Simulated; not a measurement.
Ti–O bond length (Å) in related cells

A. BaTiO3 (P4mm)
B. BaTiO3 (cubic perovskite, Pm-3m)

Plane-wave PAW calculations with the program, its default PAW set. Each column's cells are at rest at that level. The structures are the rest points that the relaxations reached, not proven lowest. Atoms count as bonded under 1.18 times the sum of their covalent radii (1.35 for H and a metal); two metal atoms count in their first shell alone, and not where both have two or more other neighbours. Mean, with the range where bonds differ.

| system | PBE | r2SCAN (own geometry) |
|---|---|---|
| A | 2.035 (1.812 to 2.388) | 2.014 (1.821 to 2.291) |
| B | 2.010 | 1.997 |

With PBE the value of A exceeds that of B by 0.025 Å. With r2SCAN (own geometry) the value of A exceeds that of B by 0.017 Å.
